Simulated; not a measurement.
Consider BeS in the zinc blende structure (space group F-43m, No. 216; a = 4.8381 Å). Axes: x, y, z lie along the cube axes.

Structures relaxed with PBEsol (PAW, no SOC).

Base:

Simulated powder pattern, Cu Kα1, λ = 1.54056 Å (kinematic, ideal powder, no thermal factors, no anomalous dispersion; the 10 strongest lines at most, above 2 %, up to 2θ = 90°):

| 2θ (°) | I/Imax (%) | hkl |
|---|---|---|
| 32.02 | 100 | (111) |
| 37.14 | 30 | (200) |
| 53.53 | 40 | (220) |
| 63.75 | 34 | (311) |
| 66.94 | 6.1 | (222) |
| 79.11 | 6.4 | (400) |
| 87.89 | 15 | (331) |

After one change:

Simulated powder pattern, Cu Kα1, λ = 1.54056 Å (kinematic, ideal powder, no thermal factors, no anomalous dispersion; the 10 strongest lines at most, above 2 %, up to 2θ = 90°):

| 2θ (°) | I/Imax (%) |
|---|---|
| 31.91 | 34 |
| 32.25 | 100 |
| 37.31 | 41 |
| 53.56 | 27 |
| 54.01 | 26 |
| 63.71 | 12 |
| 64.12 | 22 |
| 64.32 | 11 |
| 79.54 | 8.5 |
| 88.80 | 9.9 |

Q: Which change produced these results?
A. biaxial strain −0.83 %, plane normal [111], relaxed out of plane
B. biaxial strain −1.25 %, plane normal [111], relaxed out of plane
C. biaxial strain +2.08 %, plane normal [111], relaxed out of plane
D. biaxial strain +0.83 %, plane normal [111], relaxed out of plane

A: A, biaxial strain −0.83 %, plane normal [111], relaxed out of plane. Its volume per atom is 13.97 Å³ against 14.16 Å³, and its space group is R3m (No. 160).

Stability against distortions was not tested.
